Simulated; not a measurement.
The parent structure is MoS₂ in the 2H-MoS2 type structure (space group P6_3/mmc, No. 194; a = 3.109 Å, c = 11.709 Å; layered, stacked along the Cartesian z axis).

Structures relaxed with PBEsol-D3(BJ)/PAW, scalar-relativistic without spin-orbit coupling.

Base:

Simulated powder pattern, Cu Kα, λ = 1.54184 Å (kinematic, ideal powder, no thermal factors, no anomalous dispersion; the 14 strongest lines at most, above 2 %, up to 2θ = 90°):

```json
[
 {"2θ (°)": "15.13", "I/Imax (%)": "100", "hkl": "(002)"},
 {"2θ (°)": "33.28", "I/Imax (%)": "35", "hkl": "(100)"},
 {"2θ (°)": "34.17", "I/Imax (%)": "21", "hkl": "(101)"},
 {"2θ (°)": "36.74", "I/Imax (%)": "16", "hkl": "(102)"},
 {"2θ (°)": "40.71", "I/Imax (%)": "100", "hkl": "(103)"},
 {"2θ (°)": "46.54", "I/Imax (%)": "9.2", "hkl": "(006)"},
 {"2θ (°)": "51.74", "I/Imax (%)": "36", "hkl": "(105)"},
 {"2θ (°)": "58.40", "I/Imax (%)": "6.8", "hkl": "(106)"},
 {"2θ (°)": "59.46", "I/Imax (%)": "24", "hkl": "(110)"},
 {"2θ (°)": "61.74", "I/Imax (%)": "14", "hkl": "(112)"},
 {"2θ (°)": "63.57", "I/Imax (%)": "6.1", "hkl": "(008)"},
 {"2θ (°)": "74.57", "I/Imax (%)": "16", "hkl": "(203)"},
 {"2θ (°)": "78.70", "I/Imax (%)": "11", "hkl": "(116)"},
 {"2θ (°)": "82.68", "I/Imax (%)": "9.1", "hkl": "(205)"}
]
```

Perturbation: Ru takes the place of Mo on all its sites; the structure is relaxed again.

Q: Predict the new powder pattern.

A: 
Simulated powder pattern, Cu Kα, λ = 1.54184 Å (kinematic, ideal powder, no thermal factors, no anomalous dispersion; the 14 strongest lines at most, above 2 %, up to 2θ = 90°):

```json
[
 {"2θ (°)": "16.51", "I/Imax (%)": "89", "hkl": "(002)"},
 {"2θ (°)": "32.01", "I/Imax (%)": "40", "hkl": "(100)"},
 {"2θ (°)": "33.11", "I/Imax (%)": "26", "hkl": "(101)"},
 {"2θ (°)": "36.22", "I/Imax (%)": "19", "hkl": "(102)"},
 {"2θ (°)": "40.95", "I/Imax (%)": "100", "hkl": "(103)"},
 {"2θ (°)": "51.02", "I/Imax (%)": "7.0", "hkl": "(006)"},
 {"2θ (°)": "53.82", "I/Imax (%)": "34", "hkl": "(105)"},
 {"2θ (°)": "57.05", "I/Imax (%)": "28", "hkl": "(110)"},
 {"2θ (°)": "59.82", "I/Imax (%)": "17", "hkl": "(112)"},
 {"2θ (°)": "61.51", "I/Imax (%)": "5.8", "hkl": "(106)"},
 {"2θ (°)": "72.60", "I/Imax (%)": "17", "hkl": "(203)"},
 {"2θ (°)": "79.13", "I/Imax (%)": "5.0", "hkl": "(108)"},
 {"2θ (°)": "80.04", "I/Imax (%)": "11", "hkl": "(116)"},
 {"2θ (°)": "82.28", "I/Imax (%)": "9.7", "hkl": "(205)"}
]
```

The indices refer to each structure's own conventional cell; one index is shown for lines that coincide.

No phonon test of stability was made. As relaxed here, RuS2 is a hypothetical phase, not in the database extracts checked. The final runs are not spin-polarised. RuS2 has a high density of states at the Fermi level and may be magnetic at this level.
